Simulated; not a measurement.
```yaml
crystal:
  lattice:
    - [4.04775, 0.00000, 0.00000]
    - [0.00000, 6.64665, 0.00000]
    - [0.00000, 0.00000, 28.61699]
  atoms:
    - { symbol: Zn, position: [0.00000, 0.00257, 0.00173] }
    - { symbol: Se, position: [0.00000, 0.37397, 0.00155] }
    - { symbol: Zn, position: [0.50000, 0.50015, 0.04217] }
    - { symbol: Se, position: [0.50000, 0.87374, 0.04183] }
    - { symbol: Zn, position: [0.50000, 0.99915, 0.12353] }
    - { symbol: Se, position: [0.50000, 0.37347, 0.12371] }
    - { symbol: Zn, position: [0.00000, 0.49938, 0.16451] }
    - { symbol: Se, position: [0.00000, 0.87360, 0.16439] }
    - { symbol: Zn, position: [0.00000, 0.99945, 0.24604] }
    - { symbol: Se, position: [0.00000, 0.37371, 0.24614] }
    - { symbol: Zn, position: [0.50000, 0.49953, 0.28695] }
    - { symbol: Se, position: [0.50000, 0.87376, 0.28687] }
    - { symbol: Zn, position: [0.50000, 0.99958, 0.36851] }
    - { symbol: Se, position: [0.50000, 0.37383, 0.36859] }
    - { symbol: Zn, position: [0.00000, 0.49958, 0.40941] }
    - { symbol: Se, position: [0.00000, 0.87383, 0.40933] }
    - { symbol: Zn, position: [0.00000, 0.99953, 0.49097] }
    - { symbol: Se, position: [0.00000, 0.37376, 0.49105] }
    - { symbol: Zn, position: [0.50000, 0.49945, 0.53188] }
    - { symbol: Se, position: [0.50000, 0.87371, 0.53178] }
    - { symbol: Zn, position: [0.50000, 0.99938, 0.61341] }
    - { symbol: Se, position: [0.50000, 0.37360, 0.61353] }
    - { symbol: Zn, position: [0.00000, 0.49915, 0.65439] }
    - { symbol: Se, position: [0.00000, 0.87347, 0.65421] }
    - { symbol: Zn, position: [0.00000, 0.00015, 0.73575] }
    - { symbol: Se, position: [0.00000, 0.37374, 0.73609] }
    - { symbol: Zn, position: [0.50000, 0.50257, 0.77619] }
    - { symbol: Se, position: [0.50000, 0.87397, 0.77637] }
    - { symbol: Cd, position: [0.50000, 0.99829, 0.86505] }
    - { symbol: Se, position: [0.50000, 0.39382, 0.85884] }
    - { symbol: Cd, position: [0.00000, 0.49829, 0.91287] }
    - { symbol: Se, position: [0.00000, 0.89382, 0.91908] }
```

Calculation: PBE (plane waves to 420 eV, PAW). Spin–orbit coupling is left out; PBE gaps are too small against experiment. Its k-point mesh 6×4×1, Fermi–Dirac width 0.01 eV.

**Question.** This cell holds two materials in layers. Name them, and give its gap.

**Answer.** A (10-10) superlattice of 7 layers of ZnSe and 1 of CdSe (both in the wurtzite type), in-plane lattice that of ZnSe; the cell holds Zn14Se16Cd2 (ZnSe held in this type, which need not be the stable form).
The strain of bulk CdSe held on this lattice, in plane and along the normal is -7.65 and -7.10 %, then +8.19 % and the PBE gap of the superlattice over the mesh and listed points off it is 0.95 eV.
